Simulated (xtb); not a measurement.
xtb 6.7.1, GFN2-xTB: Zn(NMe2)(hfac) (C[N](C)[Zn]1[O]C(=CC(=[O]->1)C(F)(F)F)C(F)(F)F), 24 atoms. The geometry is a generated start, not checked to be a minimum at this level.

```yaml
method: GFN2-xTB
"--acc": 1 (default)
"--etemp (K)": 300 (default)
detailed input (--input): "none: ANC optimiser, Lindh (1995) Hessian, microcycle=20, maxdispl=1.0, hlow=0.01 (default)"
basis_functions: 75
valence_electrons: 96
```

```xyz
24

Zn     0.0425     1.2200    -0.1024
N      1.7827     1.8460     0.0763
C      2.1046     2.9724     0.9323
C      2.5709     1.8852    -1.1412
H      3.1620     2.8922     1.2052
H      1.9519     3.9436     0.4421
H      1.5097     2.9333     1.8418
H      2.4713     2.8334    -1.6871
H      3.6213     1.7600    -0.8635
H      2.2897     1.0634    -1.7976
F     -2.3797    -0.5120     3.3949
C     -2.1815    -1.4565     2.4786
F     -3.3713    -2.0086     2.2064
F     -1.4283    -2.4146     3.0398
C     -1.4936    -0.8972     1.2058
C     -1.5604    -1.7153     0.0806
C     -0.9496    -1.3433    -1.1147
C     -1.1509    -2.3245    -2.2976
F     -0.3875    -2.0142    -3.3414
F     -0.8726    -3.5889    -1.9543
F     -2.4271    -2.3096    -2.7139
O     -0.2726    -0.3255    -1.3546
O     -0.9362     0.2099     1.3324
H     -2.0953    -2.6492     0.1321
```

Charge 0 and multiplicity 1 are set for this test and not shown to be the ground state.

The structure is relaxed from this start with --opt LEVEL for the levels crude, sloppy, loose, lax, normal, tight, vtight, extreme, once each. Up to the end of the extreme run atoms move by at most 0.52 Å along an axis.

Q: Which level is enough to come within 1 meV of the tightest end point?

A: normal: 21 cycles against 44, ending 0.23 meV above.

| level | cycles | energy above the extreme run (meV) | gradient norm (eV/Å) |
|---|---|---|---|
| crude | 1 | 10 | 0.17 |
| sloppy | 1 | 10 | 0.17 |
| loose | 1 | 10 | 0.17 |
| lax | 4 | 8.8 | 0.092 |
| normal | 21 | 0.23 | 0.040 |
| tight | 24 | 0.14 | 0.020 |
| vtight | 32 | 0.018 | 0.0059 |
| extreme | 44 | — | 0.0012 |
